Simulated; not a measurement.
A 64-atom cell of C vacancy + H interstitial in rock-salt TiC, charge 0, off equilibrium (a step of a relaxation). These are PBE, PAW (plane waves to 420 eV) values and carry that method's errors. 4×4×4 shifted k-points, no spin polarisation. The relaxation began from host sites. No random moves were made, so the site's symmetry is held. Other starts of this defect can end lower.

```
64
Lattice="8.666 0.000 0.000 0.000 8.666 0.000 0.000 0.000 8.666" Properties=species:S:1:pos:R:3 pbc="T T T"
Ti     0.000     0.000     0.000
Ti     0.000     2.167     2.167
Ti     2.167     0.000     2.167
Ti     2.167     2.167     0.000
C      0.000     2.167     0.000
C      2.167     0.000     0.000
C      2.167     2.167     2.167
Ti     0.000     0.000     4.333
Ti     0.000     2.167     6.500
Ti     2.167     0.000     6.500
Ti     2.167     2.167     4.333
C      0.000     0.000     6.500
C      0.000     2.167     4.333
C      2.167     0.000     4.333
C      2.167     2.167     6.500
Ti     0.000     4.333     0.000
Ti     0.000     6.500     2.167
Ti     2.167     4.333     2.167
Ti     2.167     6.500     0.000
C      0.000     4.333     2.167
C      0.000     6.500     0.000
C      2.167     4.333     0.000
C      2.167     6.500     2.167
Ti     0.000     4.333     4.333
Ti     0.000     6.500     6.500
Ti     2.167     4.333     6.500
Ti     2.167     6.500     4.333
C      0.000     4.333     6.500
C      0.000     6.500     4.333
C      2.167     4.333     4.333
C      2.167     6.500     6.500
Ti     4.333     0.000     0.000
Ti     4.333     2.167     2.167
Ti     6.500     0.000     2.167
Ti     6.500     2.167     0.000
C      4.333     0.000     2.167
C      4.333     2.167     0.000
C      6.500     0.000     0.000
C      6.500     2.167     2.167
Ti     4.333     0.000     4.333
Ti     4.333     2.167     6.500
Ti     6.500     0.000     6.500
Ti     6.500     2.167     4.333
C      4.333     0.000     6.500
C      4.333     2.167     4.333
C      6.500     0.000     4.333
C      6.500     2.167     6.500
Ti     4.333     4.333     0.000
Ti     4.333     6.500     2.167
Ti     6.500     4.333     2.167
Ti     6.500     6.500     0.000
C      4.333     4.333     2.167
C      4.333     6.500     0.000
C      6.500     4.333     0.000
C      6.500     6.500     2.167
Ti     4.333     4.333     4.333
Ti     4.333     6.500     6.500
Ti     6.500     4.333     6.500
Ti     6.500     6.500     4.333
C      4.333     4.333     6.500
C      4.333     6.500     4.333
C      6.500     4.333     4.333
C      6.500     6.500     6.500
H      0.812     0.812     2.979
```

### Question
Which atoms (counted from 1) feel the largest forces, and how much energy is released by the end of this relaxation?

### Answer

```csv
atom,Fx,Fy,Fz,size (eV/Å)
Ti1,-0.03,-0.03,-2.20,2.20
Ti17,-0.03,-2.20,-0.03,2.20
Ti34,-2.20,-0.03,-0.03,2.20
Ti3,2.03,-0.06,-0.06,2.04
Ti2,-0.06,2.03,-0.06,2.04
Ti8,-0.06,-0.06,2.03,2.04
```
Relaxation lowers the energy by 2.16 eV.
